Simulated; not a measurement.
Thickness series in WS2

Start from WS₂ in the 2H-MoS2 type structure (space group P6_3/mmc, No. 194; a = 3.1541 Å, c = 12.1373 Å; layered, stacked along the Cartesian z axis).

Free-standing slabs (3 atom(s) a layer) normal to the stacking axis with 15 Å of vacuum; in-plane cell relaxed.

Computed with DFT with PBE-D3(BJ), PAW potentials and a 420 eV plane-wave cutoff, no spin-orbit coupling.

Computed cases, in order: 1 layer; 2 layers; 3 layers; 4 layers.

Q: Between which two neighbouring cases does the gap turn between direct and indirect?

A: Between 1 layer (1.92 eV, direct at K) and 2 layers (1.36 eV, indirect, Γ → K–Γ (47 % along)). The whole series: 1 layer: 1.92 eV, direct at K; 2 layers: 1.36 eV, indirect, Γ → K–Γ (47 % along); 3 layers: 1.13 eV, indirect, Γ → K–Γ (50 % along); 4 layers: 1.04 eV, indirect, Γ → K–Γ (50 % along).

Spin-orbit coupling, missing from the scalar runs, can matter with W. No phonon test of stability was made. Labels are those of the standard path for the cell's own space group.
